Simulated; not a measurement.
Unnamed-code run on a (100) slab of ZrB2 (cut from a parent of space group no. 191; 9 atoms in the cell): self-consistent single point.

Method of the run: PBE (plane waves, PAW; the unnamed code).

The change in words: vacuum of 4 angstrom (first run: 14 Å). Reference geometry:
```yaml
crystal:
  lattice:
    - [3.18585, 0.00000, 0.00000]
    - [0.00000, 3.54765, 0.00000]
    - [0.00000, 0.00000, 21.35739]
  atoms:
    - { symbol: Zr, position: [0.25000, 0.00000, 0.37082] }
    - { symbol: B, position: [0.75000, 0.50000, 0.32776] }
    - { symbol: B, position: [0.75000, 0.50000, 0.41388] }
    - { symbol: Zr, position: [0.75000, 0.00000, 0.50000] }
    - { symbol: B, position: [0.25000, 0.50000, 0.45694] }
    - { symbol: B, position: [0.25000, 0.50000, 0.54306] }
    - { symbol: Zr, position: [0.25000, 0.00000, 0.62918] }
    - { symbol: B, position: [0.75000, 0.50000, 0.58613] }
    - { symbol: B, position: [0.75000, 0.50000, 0.67224] }
```

Reference input (self-consistent single point, DFT, PBE, plane waves, default PAW files): basis.ecutwfc = 30.9 Ry; kpoints.mp_grid.grid = 9 9 1; hamiltonian.xc = pbe; hamiltonian.pseudopotentials = {kind: paw} (the program's default PAW files); scf.occupations.method = fermi_dirac; scf.occupations.width = 0.0073 Ry. This run's input differs from it in these lines:

Unnamed-code input:
```diff
@@ -4,13 +4,13 @@
     - [0.00000000, 3.54765000, 0.00000000]
-    - [0.00000000, 0.00000000, 21.35739400]
+    - [0.00000000, 0.00000000, 11.35740900]
   atoms:
-    - { symbol: Zr, position: [0.25000000, 0.00000000, 0.37081800] }
-    - { symbol: B, position: [0.75000000, 0.50000000, 0.32775500] }
-    - { symbol: B, position: [0.75000000, 0.50000000, 0.41388000] }
+    - { symbol: Zr, position: [0.25000000, 0.00000000, 0.25707600] }
+    - { symbol: B, position: [0.75000000, 0.50000000, 0.17609700] }
+    - { symbol: B, position: [0.75000000, 0.50000000, 0.33805300] }
     - { symbol: Zr, position: [0.75000000, 0.00000000, 0.50000000] }
-    - { symbol: B, position: [0.25000000, 0.50000000, 0.45693800] }
-    - { symbol: B, position: [0.25000000, 0.50000000, 0.54306200] }
-    - { symbol: Zr, position: [0.25000000, 0.00000000, 0.62918200] }
-    - { symbol: B, position: [0.75000000, 0.50000000, 0.58612500] }
-    - { symbol: B, position: [0.75000000, 0.50000000, 0.67224500] }
+    - { symbol: B, position: [0.25000000, 0.50000000, 0.41902300] }
+    - { symbol: B, position: [0.25000000, 0.50000000, 0.58097700] }
+    - { symbol: Zr, position: [0.25000000, 0.00000000, 0.74292400] }
+    - { symbol: B, position: [0.75000000, 0.50000000, 0.66195600] }
+    - { symbol: B, position: [0.75000000, 0.50000000, 0.82390300] }
 basis:
```

The program printed (abridged):

```
SCF iter   1: F=—  HF=-13489.998372 eV  |F-HF|=—  |Δ(HF+E_count)|=         —  Δρ=5.65e-3  dr2=3.11e-1  ethr=1.77e-3  ⟨swp⟩=6.2  Hψ=3977  notcnv=0  defer=3
all-band conjugate gradients solve this SCF's bands
preconditioner: auto → LDOS
SCF iter   2: F=—  HF=-13489.976836 eV  |F-HF|=—  |Δ(HF+E_count)|=   2.15e-2  Δρ=1.50e-3  dr2=4.56e-3  ethr=5.76e-4  ⟨swp⟩=1.6  Hψ=1124  notcnv=0  defer=7
   [... lines left out ...]
SCF iter   4: F=—  HF=-13489.977468 eV  |F-HF|=—  |Δ(HF+E_count)|=   5.23e-5  Δρ=1.36e-4  dr2=3.78e-5  ethr=8.90e-7  ⟨swp⟩=2.0  Hψ=1452  notcnv=0  defer=7
SCF iter   5: F=—  HF=-13489.977515 eV  |F-HF|=—  |Δ(HF+E_count)|=   4.62e-5  Δρ=2.44e-5  dr2=1.24e-6  ethr=7.01e-8  ⟨swp⟩=2.0  Hψ=1463  notcnv=0  defer=7
SCF iter   6: F=—  HF=-13489.977515 eV  |F-HF|=—  |Δ(HF+E_count)|=   1.48e-7  Δρ=7.47e-6  dr2=1.39e-7  ethr=1.85e-10  ⟨swp⟩=10.5  Hψ=4519  notcnv=0
SCF iter   7: F=-13489.977514 eV  HF=-13489.977514 eV  |F-HF|=1.54e-9  |Δ(HF+E_count)|=   7.14e-9  Δρ=1.78e-6  dr2=5.27e-9  ethr=1.85e-10  ⟨swp⟩=4.5  Hψ=2765  notcnv=0
SCF 1 converged in 7 iterations: F = -13489.977514 eV  dr2 = 5.27e-9
Free energy (F): -13489.977514 eV
Internal energy: -13489.884932 eV  (E = F + TS)
E sigma→0 (E₀):  -13489.931223 eV
Entropy (-TS):   -0.092583 eV (-10.287 meV/atom)
Fermi energy:    9.765330 eV
--- Forces (eV/Å), atoms counted from 1 ---
  atom   1  Zr     0.00000000    -0.00000000    -1.78721025
  atom   2  B     -0.00000000     0.00000000     1.70837768
  atom   3  B      0.00000000    -0.00000000    -0.08111719
  atom   4  Zr    -0.00000000     0.00000000     0.00000000
  atom   5  B      0.00000000    -0.00000000    -0.11225930
  atom   6  B     -0.00000000     0.00000000     0.11225930
  atom   7  Zr    -0.00000000     0.00000000     1.78721025
  atom   8  B     -0.00000000     0.00000000     0.08111719
  atom   9  B      0.00000000    -0.00000000    -1.70837768
--- Stress (GPa, compression-positive) ---
       -7.223760       0.000000       0.000000
        0.000000      -8.257881       0.000000
        0.000000       0.000000      -3.425161
  P = ⅓ Tr σ = -6.3023 GPa (-63.023 kbar)
  The stress holds the Pulay correction. Without it, at fixed plane waves, as pw.x and ABINIT print it: P = -6.4285 GPa
```

The run converged in 7 iterations. Against the reference run the free energy falls by 4.5 meV/atom and the largest force hardly changes (1.792 to 1.787 eV/Å).

The starting cell has typed, rounded lattice constants, without a prior relaxation at this level. The slab is cut from that crystal, and its faces are unrelaxed. Its lattice was rescaled by up to half a per cent. Spin polarisation is off, though cut faces can carry moments; the slab shows no gap. Forces in this geometry exceed 1 eV/Å.
